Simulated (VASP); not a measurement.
**IrO2: energy against the displacement of an atom**

IrO2 (rutile, P4_2/mnm, 10.608 Å³/atom and stress up to 0.16 GPa in the relaxed cell, c along z) under a displacement u of the O atom at (3.101, 3.101, 0.000) Å, one of 6 in the cell, and of all its periodic images, along (1, 0, 0). PBEsol in VASP (plane waves, PAW), 600 eV, 10×10×14 Γ-centred mesh, Methfessel-Paxton smearing 0.10 eV; the cell and the other atoms are held.

Here u stands for displacement and y for E less E0.

| displacement (Å) | E less E0 (meV/cell) |
|---|---|
| -0.070 | 44.4 |
| -0.040 | 14.3 |
| -0.020 | 3.4 |
| 0.000 | 0.0 |
| 0.020 | 4.2 |
| 0.040 | 16.1 |
| 0.070 | 48.6 |
| 0.180 | ? |

The 7 complete rows are fitted with a parabola, y against u. Least squares gives y = 0.01 + 27.68·u + 9488.8·u². Residuals (row less fit): -0.17, 0.22, 0.15, -0.01, -0.16, -0.20, 0.16; standard error 0.22 (degrees of freedom: 4). Twice the quadratic coefficient is the force constant of this zone-centre displacement, 18.98 ± 0.08 eV/Å².

Task: Estimate the missing y (u = 0.180); what did the run itself give?

Result: y = 0.01 + 27.68 × 0.18 + 9488.8 × 0.18² = 312.43 meV/cell. The calculation gives 321.6 meV/cell, 9.17 meV/cell above the prediction (2.9 % of the range of y in the table). The row lies outside the fitted rows, so this is an extrapolation. From the scatter of the fitted rows alone, a prediction at this place has a standard error of 1.34 meV/cell, so the miss is 6.8 times that.

A polynomial of degree 3 through the 12 other runs of the series gives 322.6 there, so most of the miss is curvature that the fit leaves out. In a metal these values are sensitive to mesh and smearing; energies are taken to zero smearing, stresses follow the free energy. The runs aren't spin-polarised. Spin-orbit coupling is left out, which can shift these values for the heavy elements here. Rows are the converged runs of the series near zero and its far end, less any whose ions stayed unrelaxed beside relaxed ones; series whose fitted rows scatter by over a few per cent of the range, as at a crossing or softening among them, aren't shown in this form. Most that stay on the fit to the last digits aren't either.
